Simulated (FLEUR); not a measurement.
# Several settings converged on Li (Im-3m, 1 atom in the cell)

```
CELL_PARAMETERS angstrom
     -1.75023     1.75023     1.75023
      1.75023    -1.75023     1.75023
      1.75023     1.75023    -1.75023
ATOMIC_POSITIONS crystal
  Li 0.00000 0.00000 0.00000
```

Base method: PBEsol, all-electron FLAPW (FLEUR), scalar-relativistic valence.

Base settings: Kmax = 3.8 1/bohr; GmaxXC = 15.2 1/bohr; xcFunctional = PBEs; jspins = 1; l_soc = F; mode = hist; fermiSmearingEnergy = 0.00367493 Htr; mesh (inpgen div1-3) = 9 9 9; inpgen gamma flag = false; Gmax = 15.2 1/bohr.

**The width of Fermi-Dirac smearing**

In this ladder: kpt_div = 15 15 15.

Narrow widths need finer meshes than wide ones, so the last steps can hold mesh noise.

Only quantities that move along the ladder and can be compared are tabulated; forces are zero by symmetry.

```tsv
fermiSmearingEnergy	free energy less the last step's (meV/atom)	energy extrapolated to zero width less the last step's (meV/atom)
0.0367493 Htr	-652.78	-77.06
0.0183747 Htr	-185.51	-14.51
0.0110248 Htr	-69.69	-3.49
0.00734986 Htr	-30.84	-1.33
0.00367493 Htr	-6.48	-0.32
0.00183747 Htr	0.00	0.00
```

Widest fermiSmearingEnergy that holds the energy extrapolated to zero width within 2 meV/atom of the last step, with all finer ones: 0.00734986 Htr; the step before is off by 3.5 meV/atom.

Widest fermiSmearingEnergy that holds the free energy within 5 meV/atom: not settled: the last two steps still differ by 6.5 meV/atom, over half the tolerance, so the ladder does not show it.

The extrapolation to zero width removes most of the smearing's effect on the energy.

**The mesh under tetrahedron occupations**

In this ladder: mode = tetra; fermiSmearingEnergy = 0.0001 Htr; kpt_gamma = true.

Only quantities that move along the ladder and can be compared are tabulated.

| kpt_div | free energy less the last step's (meV/atom) |
|---|---|
| 6 6 6 | 162.62 |
| 7 7 7 | 119.79 |
| 8 8 8 | 93.73 |
| 10 10 10 | 59.15 |
| 13 13 13 | 32.85 |
| 16 16 16 | 19.45 |
| 20 20 20 | 9.96 |
| 25 25 25 | 3.83 |
| 31 31 31 | 0.00 |

Coarsest kpt_div that holds the free energy within 5 meV/atom: not settled: the last two steps still differ by 3.8 meV/atom, over half the tolerance, so the ladder does not show it.

On the base run: the starting cell has typed, rounded lattice constants, without a prior relaxation at this level. Its lattice was rescaled by up to half a per cent. Values depend on the basis (sphere radii, cutoffs, local orbitals), which need not be converged.

Left out of this page: 2 runs of the series outside the window shown, repeating another row's setting, or not comparable.
